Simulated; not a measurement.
Start of a relaxation of Be 6H (hchhhc) (a stacking that need not occur in nature):

```
CELL_PARAMETERS angstrom
      2.23241     0.00000     0.00000
     -1.11620     1.93332     0.00000
      0.00000     0.00000    10.93651
ATOMIC_POSITIONS crystal
  Be 0.00000 0.00000 0.00000
  Be 0.66667 0.33333 0.16667
  Be 0.33333 0.66667 0.33333
  Be 0.66667 0.33333 0.50000
  Be 0.33333 0.66667 0.66667
  Be 0.66667 0.33333 0.83333
```

These are PBE (plane waves to 420 eV, PAW) values and carry that method's errors. No spin–orbit coupling. Its k-point mesh 21×21×4, Fermi–Dirac width 0.05 eV.

Held fixed: nothing of the cell; free forces relaxed under 0.01 eV/Å.

What does it relax into, and how much energy is released?

The energy falls by 0.029 eV, and the end has space group P-6m2, which the start had and the run cannot lower.

```
CELL_PARAMETERS angstrom
      2.25658     0.00000     0.00000
     -1.12829     1.95425     0.00000
      0.00000     0.00000    10.75044
ATOMIC_POSITIONS crystal
  Be 0.00000 0.00000 0.00000
  Be 0.66667 0.33333 0.16706
  Be 0.33333 0.66667 0.33476
  Be 0.66667 0.33333 0.50000
  Be 0.33333 0.66667 0.66524
  Be 0.66667 0.33333 0.83294
```
